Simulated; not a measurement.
**silicon: the defect Si vacancy + S interstitial**

These are PBE, PAW (plane waves to 420 eV) values and carry that method's errors. A 2×2×2 supercell of 64 sites was used; the energies come from a 2×2×2 shifted sampling of its zone. Sites at the start: the Si site; off centre in the vacancy. In every charge state the sulfur relaxed onto the empty Si site, so the values below are for substitutional sulfur, not for a separate vacancy and interstitial. Energies of charged states are corrected for periodic images (point charge plus alignment at distant sites). Dielectric constants: PBE linear response of the host. Host gap at this level: 0.61 eV. These values are not converged in cell size to better than tenths of an eV. Levels are measured in PBE's own, too narrow, gap. Spin–orbit coupling is left out. Each state is the lowest found from its start.

Formation energies E_f are given with the Fermi level at the valence-band maximum. Chemical conditions: impurity bounded by its compound with the host (Δμ(Si) = 0.00 eV, Δμ(S) = -1.03 eV, bounded by SiS2 (Ibam); only phases computed here count, gases as isolated molecules at 0 K). Reference phases: S: S8 molecule in a box, Si: silicon.

| charge | moment (μB) | point group | largest move off a lattice site (Å) | image correction with alignment (eV) | E_f, impurity bounded by its compound with the host (eV) |
|---|---|---|---|---|---|
| +1† | 1.0 | – | 0.09 | 0.14 | – |
| 0 | not spin-polarised | Td | 0.10 | 0.00 | 2.21 |
| −1† | fractional | – | 0.10 | 0.08 | – |

† Not settled in this cell, so no level is given: charge +1: carriers not clearly localised; charge −1: fractional moment, a level filled in part, carriers not clearly localised, level within 0.1 eV of a band edge or past it.

Point groups are those of the whole cell at tolerances of 0.03 and 0.1 Å ("near" where only the looser one holds); none is given for unsettled states.
